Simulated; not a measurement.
For TeO2 (P4₁2₁2, No. 92), PBE (PAW) gives:

| Item | Value |
|---|---|
| lattice parameter a | 4.997 Å |
| c axis length | 7.655 Å |
| enthalpy of formation | -0.976 eV/atom |

Question: What does r²SCAN-D4 (PAW) give for the same quantities?

Answer: 
- lattice constant a: 4.806 Å (falls by 3.8 %)
- lattice parameter c: 7.648 Å (falls by 0.1 %)
- formation enthalpy: -1.104 eV/atom (moves by -0.128 eV/atom)

Changes are worked out from the printed values.

Unless a cell is named, each level is at its own relaxed cell (PBE 15.93, r²SCAN-D4 14.72 Å³/atom).

Levels without +SOC leave out spin–orbit coupling, which shifts energies and cells of such heavy elements.

The program's density-functional and Hartree–Fock values are scalar-relativistic unless marked +SOC, with PAW data made under PBE.
